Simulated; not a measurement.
Run on the (111) slab of Pt (cut from a parent of space group no. 225; 20 atoms in the cell): relaxation of the atoms.

Computed with PBE, PAW files (plane waves).

Input:

Input:
```yaml
# Pt
crystal:
  lattice:
    - [5.660103, 0.000000, 0.000000]
    - [2.830051, 4.901793, 0.000000]
    - [0.000000, 0.000000, 25.106300]
  atoms:
    - { symbol: Pt, position: [0.843222, 0.826063, 0.321035] }
    - { symbol: Pt, position: [0.346438, 0.326088, 0.319495] }
    - { symbol: Pt, position: [0.828198, 0.331563, 0.316205] }
    - { symbol: Pt, position: [0.335727, 0.840316, 0.316829] }
    - { symbol: Pt, position: [0.507581, 0.505656, 0.408218] }
    - { symbol: Pt, position: [-0.011418, 0.010782, 0.410666] }
    - { symbol: Pt, position: [0.488605, -0.001371, 0.408965] }
    - { symbol: Pt, position: [-0.005160, 0.486844, 0.408578] }
    - { symbol: Pt, position: [0.167125, 0.160827, 0.500218] }
    - { symbol: Pt, position: [0.671350, 0.672444, 0.498058] }
    - { symbol: Pt, position: [0.158040, 0.680259, 0.499997] }
    - { symbol: Pt, position: [0.674969, 0.171481, 0.500221] }
    - { symbol: Pt, position: [0.839609, 0.816703, 0.589945] }
    - { symbol: Pt, position: [0.345578, 0.320866, 0.592091] }
    - { symbol: Pt, position: [0.848023, 0.326507, 0.592290] }
    - { symbol: Pt, position: [0.332087, 0.840540, 0.585752] }
    - { symbol: Pt, position: [0.491648, 0.504872, 0.680811] }
    - { symbol: Pt, position: [-0.010504, 0.022361, 0.683547] }
    - { symbol: Pt, position: [0.477517, -0.004400, 0.682947] }
    - { symbol: Pt, position: [0.004698, 0.494933, 0.684155] }
kpoints:
  mp_grid: { grid: [6, 6, 1] }
hamiltonian:
  xc: pbe
  pseudopotentials: { paw: { folder: ./paw }, kind: paw }
scf:
  occupations: { method: methfessel_paxton, width: 0.272 eV }
relax:
  f_tol: 0.1
output:
  forces: true
  eigenvalues: true
  stress: true
```

Output (repeated stretches shortened):

```
   [... SCF lines of the steps left out ...]
relax step   1: F+E_penalty+E_count = -250488.22359807 eV  Δ(F+E_penalty+E_count) = +0.000e0 eV  max|allowed force component| = 1.254e0 eV/Å  Δτ_max = 0.0000 Å  (10 SCF iters, dr2 threshold 1.00e-4 eV, accepted)
relax step   2: F+E_penalty+E_count = -250488.41105907 eV  Δ(F+E_penalty+E_count) = -1.875e-1 eV  max|allowed force component| = 1.712e0 eV/Å  Δτ_max = 0.1968 Å  (8 SCF iters, dr2 threshold 9.83e-5 eV, accepted)
relax step   3: F+E_penalty+E_count = -250488.84186059 eV  Δ(F+E_penalty+E_count) = -4.308e-1 eV  max|allowed force component| = 2.871e-2 eV/Å  Δτ_max = 0.0822 Å  (7 SCF iters, dr2 threshold 1.00e-4 eV, accepted)
relax step   4: F+E_penalty+E_count = -250488.84190635 eV  Δ(F+E_penalty+E_count) = -4.575e-5 eV  max|allowed force component| = 2.917e-2 eV/Å  Δτ_max = 0.0000 Å  (6 SCF iters, accepted)
Stability not checked (fill_not_monotonic)
Free energy (F): -250488.841906 eV
Internal energy: -250488.667522 eV  (E = F + TS)
E sigma→0 (E₀):  -250488.798310 eV
Entropy (-TS):   -0.174385 eV (-8.719 meV/atom)
Fermi energy:    6.857293 eV
--- Forces (eV/Å), atoms counted from 1 ---
  atom   1  Pt     0.00267929     0.00362478     0.01394284
  atom   2  Pt     0.00964646     0.00628018     0.00063023
  atom   3  Pt    -0.01019855     0.00401896     0.00785030
  atom   4  Pt     0.00478435    -0.00552766     0.00672125
  atom   5  Pt     0.00921187     0.00524495     0.00362010
   [... lines left out ...]
    - { symbol: Pt, position: [0.4977437849463492, 0.5015238624359317, 0.6803206518433869] }
    - { symbol: Pt, position: [-0.0022779007999290234, 0.0011220649317507808, 0.6803552974579804] }
    - { symbol: Pt, position: [0.49797068793759114, 0.0014240621425918338, 0.6806601804278858] }
    - { symbol: Pt, position: [-0.002264688276002541, 0.5012639958588861, 0.6805696545988742] }
```

The run converged. 

Summary of the result:
| Quantity | Result |
|---|---|
| Free energy E − TS (on the zero of these files) | -250488.8419 eV |
| Fermi level (on the code's own zero) | 6.86 eV |
| Pressure averaged over the cell with its vacuum | -3.12 GPa |
| Largest force (vector length) | 0.030 eV/Å |
| Relaxation steps | 4 |

The starting cell comes from a database of computed structures (which also holds hypothetical and non-ambient phases and stackings), without a prior relaxation at this level. The slab is cut from that crystal, and its faces start unrelaxed. Its lattice was rescaled in the plane by a random factor within 2.5 % of one. For this run, on top of that: atoms moved at random. Spin polarisation is off. The two faces of this cut are equivalent by symmetry before the atoms are moved, and no dipole correction was used.

Cost on one core of a shared machine: roughly 30 min.
